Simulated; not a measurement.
Amorphous silicon carbide (Si24C40)

It comes from a melt-quench run on a machine-learned potential (CHGNet), relaxed afterwards by DFT. The hot cell started wider than the set density and was brought back towards it in steps. It is the lowest in DFT energy of 2 quenches. It is a model cell: composition and starting density were chosen by hand, and all elements were melted together. No dispersion term was used. It was annealed in between by ab initio MD, 161 steps of 1.5 fs from 1925 K.

All values below come from PBE, scalar-relativistic without spin-orbit coupling (plane waves to 420 eV, PAW). Geometry, pressure, stress and energy are those of the PBE run. Its sampling: a 2×2×2 Γ-centred mesh; Fermi-Dirac width 0.05 eV; no spin polarisation. The levels at the Fermi energy are partly filled. A closed spacing in one fast-quenched cell at PBE doesn't show the material to be a metal.

```json
{
 "number_of_atoms_in_the_cell": "64",
 "Density (held, not predicted)": "2.78 g/cm³",
 "volume_per_atom": "10.78 Å³",
 "Pressure on a 2×2×2 Γ-centred mesh": "2.55 GPa",
 "Largest force and stress component on that mesh (the relaxation ran on one k-point at (1/4, 1/4, 1/4))": "0.20 eV/Å and 2.8 GPa",
 "Energy relative to 6H silicon carbide + graphite (lowest mix at this level among the phases computed, not always the ambient ones)": "700 meV/atom",
 "Gap on a 2×2×2 Γ-centred mesh (PBE)": "within the smearing (under twice its width)"
}
```

Cut-offs for bonds: Si-Si 2.50 Å, Si-C 2.18 Å, C-C 1.80 Å.

```yaml
Mean coordination of Si: 3.92 (3 with 3, 20 with 4, 1 with 5)
Mean coordination of C: 3.55 (18 with 3, 22 with 4)
Mean Si-C bond: 1.911 Å (spread 0.060 Å, 76 counted)
Mean C-C bond: 1.492 Å (spread 0.077 Å, 33 counted)
```

Its density started from a set value of 2.78 g/cm³. The simulated quench (nominally 430 K/ps over its main leg) is rapid and tends to freeze in more defects than a deposited or slowly cooled glass has. One small periodic cell is one sample of the glass; other quenches scatter about these values. The volume was held where the preparation left it and the shape relaxed, at a PBE pressure of 2.6 GPa. Stress components on the final sampling reach 2.8 GPa. On a 2×2×2 Γ-centred mesh force components of up to 0.20 eV/Å stay, since the relaxation ran on one k-point at (1/4, 1/4, 1/4).
